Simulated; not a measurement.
Reference: InP (F-43m), PBE with spin-orbit coupling, rigid bands (plane waves, PAW); axes and stresses refer to this cell.

```yaml
crystal:
  lattice:
    - [0.00000, 2.93899, 2.93899]
    - [2.93899, 0.00000, 2.93899]
    - [2.93899, 2.93899, 0.00000]
  atoms:
    - { symbol: In, position: [0.00000, 0.00000, 0.00000] }
    - { symbol: P, position: [0.25000, 0.25000, 0.25000] }
```

The hole conductivity mass is 0.57 mₑ. The band gap is 0.64 eV. The Seebeck coefficient, p-type 1e19 cm⁻³ comes out as 320 μV/K.

Task: Change: biaxial stress in (111) of -1 GPa (compression positive). What happens to hole conductivity mass, band gap, Seebeck coefficient, p-type 1e19 cm⁻³?

Result: hole conductivity mass falls to 0.45 mₑ; band gap falls to 0.55 eV; Seebeck coefficient, p-type 1e19 cm⁻³ decreases to 292 μV/K.

Task: Change: biaxial stress in (111) of 1 GPa (compression positive). What happens to hole conductivity mass, band gap, Seebeck coefficient, p-type 1e19 cm⁻³?

Result: hole conductivity mass drops to 0.51 mₑ; band gap grows to 0.67 eV; Seebeck coefficient, p-type 1e19 cm⁻³ shrinks to 303 μV/K.

Task: Change: hydrostatic pressure of -1 GPa (compression positive). What happens to hole conductivity mass, band gap, Seebeck coefficient, p-type 1e19 cm⁻³?

Result: hole conductivity mass moves little, to 0.58 mₑ; band gap drops to 0.56 eV; Seebeck coefficient, p-type 1e19 cm⁻³ moves little, to 322 μV/K.

Task: Change: hydrostatic pressure of -2 GPa (compression positive). What happens to hole conductivity mass, band gap, Seebeck coefficient, p-type 1e19 cm⁻³?

Result: hole conductivity mass increases to 0.60 mₑ; band gap falls to 0.46 eV; Seebeck coefficient, p-type 1e19 cm⁻³ moves little, to 324 μV/K.

Task: Change: hydrostatic pressure of -3 GPa (compression positive). What happens to hole conductivity mass, band gap, Seebeck coefficient, p-type 1e19 cm⁻³?

Result: hole conductivity mass grows to 0.61 mₑ; band gap shrinks to 0.37 eV; Seebeck coefficient, p-type 1e19 cm⁻³ moves little, to 327 μV/K.

Task: Change: hydrostatic pressure of 4 GPa (compression positive). What happens to hole conductivity mass, band gap, Seebeck coefficient, p-type 1e19 cm⁻³?

Result: hole conductivity mass falls to 0.54 mₑ; band gap goes up to 0.93 eV; Seebeck coefficient, p-type 1e19 cm⁻³ moves little, to 314 μV/K.

Masses are for dilute carriers at 300 K, harmonic means over directions unless an axis is named. Seebeck coefficients are for the stated density at 300 K, with one relaxation time for all states and whether or not that doping can be reached. Cells and atoms were relaxed with PBEsol, and stresses and pressures are the targets of that relaxation; PBE itself would put the unloaded reference cell under about 2.6 GPa.  The structure type is held under load, also where the real crystal would transform.
